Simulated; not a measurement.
The starting structures come from a database of crystals and need not be the phases stable at ambient conditions.

 Where the default PAW files enter, the runs use the earlier of the program's two default sets.

Input:

```
Ga2AsP
1.0
    3.93022     0.00000     0.00000
    1.96511     3.40367     0.00000
    1.96511     1.13456     6.41726
Ga P As
2 1 1
Cartesian
  5.89533   3.40367   0.04703
  3.93022   2.26911   3.16064
  3.93022   2.26911   0.80172
  1.96511   1.13456   4.01214
```

Space group of this cell: R3m. The cell is taken as given.

Calculation: r2SCAN (plane waves, PAW).

The current runs along the normal of the first two printed vectors; no spin-orbit coupling. Scaled by the factor s: the length along the current (ions clamped). Meshes 10×10×10 and 12×12 across the current in all rows.

```json
[
 {"s": "0.97", "mean pressure (GPa)": "2.7", "slowest mid-gap decay constant κ (1/Å)": "?"},
 {"s": "1.00", "mean pressure (GPa)": "0.0", "slowest mid-gap decay constant κ (1/Å)": "0.090"},
 {"s": "1.03", "mean pressure (GPa)": "-2.1", "slowest mid-gap decay constant κ (1/Å)": "0.075"}
]
```

Q: Take the slope of the slowest mid-gap decay constant κ against ln s from the two given rows, extrapolate to s = 0.97, and say what the run there gives.

A: Slope = (0.075 − 0.090) / ln 1.03 = -0.507 1/Å. The line gives 0.090 + (-0.507) × ln 0.97 = 0.105 1/Å. The run gives 0.102 1/Å, 0.003 1/Å under the line, 22 % of the predicted step.
